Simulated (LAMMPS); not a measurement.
System: a symmetric tilt boundary about [001] in Si (diamond structure), boundary plane (310).

Level of theory: classical MD, pair style tersoff, file SiCGe.tersoff (SiCGe.tersoff-Si(D)-Ge), run in LAMMPS.

Σ5, energy 0.65 J/m² at 0 K; heated in steps, 60 ps sampled at each, free outer surfaces; the grains kept their order at every step shown. This potential melts silicon far above the measured melting point, so even the hottest step is well below the model's own melting and doesn't test premelting.

| T (K) | disordered width (Å) | disordered share in the grains |
|---|---|---|
| 844 | 4.1 | 0.00 |
| 1181 | 4.1 | 0.00 |
| 1350 | 4.3 | 0.00 |
| 1518 | ? | 0.00 |
| 1636 | ? | 0.01 |

**Question.** Some entries are withheld; supply them.

**Answer.** 
- 1636, disordered width (Å): 4.3
- 1518, disordered width (Å): 4.3
